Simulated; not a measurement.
```xyz
16
Lattice="-0.1334 4.4151 4.4151 4.2817 0.0000 4.2817 4.2817 4.2817 0.0000" Properties=species:S:1:pos:R:3 pbc="T T T"
Ga    -0.1766     0.1766     0.1766
W      2.1568     2.1248    -0.2664
W      2.1568    -0.2664     2.1248
W      4.5481     2.1248     2.1248
W      0.1558     2.2849     2.2849
W      1.9968     4.1259     2.2849
W      1.9968     2.2849     4.1259
W      4.0570     4.5064     4.5064
N      2.2802     2.0015     2.0015
N      4.2588     4.3045     2.2821
N      4.2588     2.2821     4.3045
N      6.2813     4.3045     4.3045
N      1.7624     4.4201     4.4201
N      4.1432     6.8009     4.4201
N      4.1432     4.4201     6.8009
N      6.5602     6.2848     6.2848
```

The mixing enthalpy is taken against the end members in the rock salt type (which need not be the stable form of GaN and WN), relaxed in the same cell and mesh, with WN held in the symmetric form, which may not be a minimum.

Calculation: PBE (plane waves to 420 eV, PAW). Spin–orbit coupling is left out; with elements this heavy it can move edges by tenths of an eV. Its k-point mesh 5×5×5, Fermi–Dirac width 0.05 eV.

Question: Give the composition and order of this alloy cell, and its volume, bond lengths and mixing enthalpy.

Answer: A 16-atom cell of (Ga,W)N started in the rock salt structure, site fractions Ga 0.125, W 0.875, short-range order -0.14 in the first shell of the mixed sites (0 is random, a negative value favours unlike neighbours), space group R3m at the end, an ordered arrangement that its symmetry holds. Most of the negative mixing enthalpy comes from atoms moving off the ideal rock salt sites in the alloy cell, a freedom that the WN reference was denied, so it doesn't show that GaN and WN favour mixing.
```
Item                                                                                                    Value
----------------------------------------------------------  -------------------------------------------------
volume per atom                                                                                      10.27 Å³
N–W bonds                                                        2.210 Å on average, from 2.153 to 2.298 (42)
Ga–N bonds                                                        2.102 Å on average, from 2.087 to 2.117 (6)
mixing enthalpy per site of the mixed sublattice                                                     -485 meV
departure of the mean lattice parameter from Vegard's line  under 0.15 %, inside the noise of the relaxations
```
